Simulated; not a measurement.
Band offset of GaAs/GaAs0.75P0.25 (001) on GaAs by the potential line-up, from a (001) superlattice of 6 double layers of GaAs and 6 of GaAs0.75P0.25 (both in the zinc blende type), in-plane lattice that of GaAs; the cell holds Ga48As42P6 (the alloy is one fixed pattern in a 16-atom cell, repeated, and so ordered). Offsets are the edge of GaAs0.75P0.25 less that of GaAs.

Methods: PBE (plane waves to 420 eV, PAW); HSE06 (plane waves to 420 eV, PAW). Geometries and values that name no level are of the first. No spin–orbit coupling; PBE gaps are too small against experiment. Its k-point mesh 4×4×1, Fermi–Dirac width 0.01 eV. HSE06 ran on meshes of its own (5×5×4, 2×2×3); its edges and gaps are taken over the mesh and over extra points off it, mostly where PBE has its edges.

```csv
quantity (eV),GaAs,GaAs0.75P0.25
valence edge over the bulk's mean potential (HSE06),1.198,1.598
conduction edge over the same (HSE06),2.193,2.783
```

In the superlattice the mean electrostatic potential energy in GaAs0.75P0.25 lies -0.414 eV against that in GaAs (PBE).

### Question
Work out the offsets.

### Answer
Valence: 1.598 − (1.198) + (-0.414) = -0.014 eV, which is zero within what these coarse, unlike HSE06 meshes and the lack of spin–orbit coupling allow, so its sign is not settled. Conduction: 2.783 − (2.193) + (-0.414) = +0.176 eV.
